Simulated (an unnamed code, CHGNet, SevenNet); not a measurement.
**Li2O2 (P6₃/mmc, No. 194): properties by level of theory**

```json
[
 {"level (code)": "CHGNet-r²SCAN (CHGNet)", "lattice constant a (Å)": "3.115", "c axis length (Å)": "7.430"},
 {"level (code)": "SevenNet-0 (SevenNet)", "lattice constant a (Å)": "3.178", "c axis length (Å)": "7.712"},
 {"level (code)": "PBE (unnamed code)", "lattice constant a (Å)": "3.161", "c axis length (Å)": "7.691"},
 {"level (code)": "PBE-D4 (unnamed code)", "lattice constant a (Å)": "3.135", "c axis length (Å)": "7.626"},
 {"level (code)": "r²SCAN-D4 (unnamed code)", "lattice constant a (Å)": "3.102", "c axis length (Å)": "7.570"}
]
```

Caveats: the relaxation could not lower the start's symmetry, so the cell can be a saddle point above a distorted one (CHGNet-r²SCAN, SevenNet-0, PBE, PBE-D4, r²SCAN-D4). The unnamed code's density-functional and Hartree–Fock values are scalar-relativistic unless marked +SOC, with PAW data made under PBE.

The computed numbers hold no vibrational or temperature effects.

The unnamed code is an electronic-structure program.
